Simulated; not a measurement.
## A computed series for GeSe: response to strain

Consider GeSe in the GeS type structure (space group Pnma, No. 62; a = 10.520 Å, b = 3.824 Å, c = 4.143 Å; layered, stacked along the Cartesian x axis). Axes: x, y, z lie along a, b, c of the conventional cell.

Strains are applied to the cell and any free atomic positions relax; under biaxial strain the out-of-plane vector relaxes too.

Level of theory: PBEsol-D3(BJ)/PAW, no spin-orbit coupling.

Notes on the quantities. energy relative to the base: free energy F; pressure: mean of the normal stresses, compression positive.

```tsv
case	energy relative to the base	band gap	pressure	space group
base	0 meV/atom	0.11 eV	0.00 GPa	Pnma (No. 62)
biaxial strain +3.38 %, plane normal [001], relaxed out of plane	–	(withheld)	-0.78 GPa	Pnma (No. 62)
uniaxial strain ε_xx = +2.42 %	+2.8 meV/atom	zero	-0.5 GPa	Pnma (No. 62)
uniaxial strain ε_zz = −1.09 %	+0.4 meV/atom	zero	(withheld)	Pnma (No. 62)
tensor shear ε_xy = −1.59 %	(withheld)	0.13 eV	0.06 GPa	P2_1/c (No. 14)
```

Question: Complete the table.

Answer: 
- biaxial strain +3.38 %, plane normal [001], relaxed out of plane, band gap: 0.51 eV
- uniaxial strain ε_zz = −1.09 %, pressure: 0.4 GPa
- tensor shear ε_xy = −1.59 %, energy relative to the base: +1.5 meV/atom

The mesh was chosen for an insulator and is coarse for the gapless case. Whether these cells are dynamically stable was not tested. All final runs are without spin polarisation. The program warned that a D3 coordination switch lies within reach, so dispersion energies are less smooth here. The zero or small gap of GeSe can change with the level of theory.
